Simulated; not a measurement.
Consider a 32-atom cell of (Mo,W)N started in the WC type structure, site fractions Mo 0.750, W 0.250, short-range order 0.00 among the nearest mixed sites of the first mixed sublattice (0 is random, a negative value favours unlike neighbours), space group Cm at the end. Its start:

```xyz
32
Lattice="0.0000 -4.9912 -5.7388 0.0000 4.9914 -5.7390 5.7634 -4.9913 0.0001" Properties=species:S:1:pos:R:3 pbc="T T T"
Mo     4.3238    -7.4841    -5.7379
Mo     2.8723    -4.9914    -5.7404
Mo     2.8820    -4.9951    -2.8698
Mo     1.4477    -2.4956    -8.5942
Mo     1.4396    -2.4929    -5.7380
Mo     1.4416    -2.4937    -2.8835
W      0.0000     0.0005    -8.5875
Mo     0.0000     0.0054    -5.7275
Mo     0.0000     0.0046    -2.8861
W      0.0000     0.0178    -0.0167
Mo     4.3218    -2.4936    -8.6224
W      4.3049    -2.5067    -5.7376
Mo     4.3157    -2.4957    -2.8553
Mo     2.8911    -0.0002    -5.7405
Mo     2.8814    -0.0039    -2.8699
W      1.4585     2.4845    -5.7377
N      0.0000    -1.6604    -4.2985
N      4.3159    -4.1371    -4.3141
N      4.3399    -4.1719    -1.4281
N      2.9016    -1.6758    -7.1618
N      2.9005    -1.6748    -4.3163
N      2.8618    -1.6759    -1.4229
N      1.4274     0.8434    -7.1772
N      1.4475     0.8541    -4.3142
N      1.4235    -4.1717    -7.1670
N      1.4044    -4.1843    -4.2961
N      0.0000     3.3269    -7.1279
N      0.0000     3.3485    -4.3369
N      0.0000    -1.6388    -7.1917
N      4.3590    -4.1842   -10.0350
N      4.3360    -4.1479    -7.1771
N      2.8629    -1.6747   -10.0552
```

The mixing enthalpy is taken against the end members in the WC type type (which need not be the stable form of every end member), relaxed in the same cell and mesh. The end members kept the full symmetry of the WC type (P-6m2), while the alloy was free to distort, so part of the mixing enthalpy may come from that distortion.

The numbers are results of PBE (plane waves to 420 eV, PAW), not measurements. Spin–orbit coupling is left out; the runs are not spin-polarised. Its k-point mesh 5×5×5, Fermi–Dirac width 0.05 eV.

```
end member  weight  volume per atom (Å³)
----------  ------  --------------------
MoN          0.750                 10.18
WN           0.250                 10.34
```

Task: Predict the alloy's volume, bond lengths and mixing enthalpy.

Result: The volume per atom is 10.23 Å³, the Mo–N bonds (within 1.22 times the sum of covalent radii) comes out as 2.199 Å on average, from 2.167 to 2.269 (72) and the N–W bonds (within 1.22 times the sum of covalent radii) comes out as 2.166 Å on average, from 2.142 to 2.224 (24). The mixing enthalpy per site of the mixed sublattice is -24 meV. The departure of the mean lattice parameter from Vegard's line is under 0.15 %, inside the noise of the relaxations.
